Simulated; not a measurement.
The reference is Li in the bcc (W type) structure (space group Im-3m, No. 229; relaxed with 0.1 eV smearing).

```
CELL_PARAMETERS angstrom
     -1.71759     1.71759     1.71759
      1.71759    -1.71759     1.71759
      1.71759     1.71759    -1.71759
ATOMIC_POSITIONS crystal
  Li 0.00000 0.00000 0.00000
```

Cartesian axes are those of the cell as printed.

Method: PBE, PAW, cutoff 420 eV, scalar-relativistic without spin-orbit coupling.

The change: biaxial strain −1.25 %, plane normal [111], relaxed out of plane (Cartesian); in-plane vectors clamped, the third vector and the atoms free.

Q: How does this affect the energy relative to the base and ratio −ε⊥/ε∥?

A: The energy grows by 0.7 meV/atom; the ratio −ε⊥/ε∥ comes out as 0.50.

Stability against distortions was not tested.
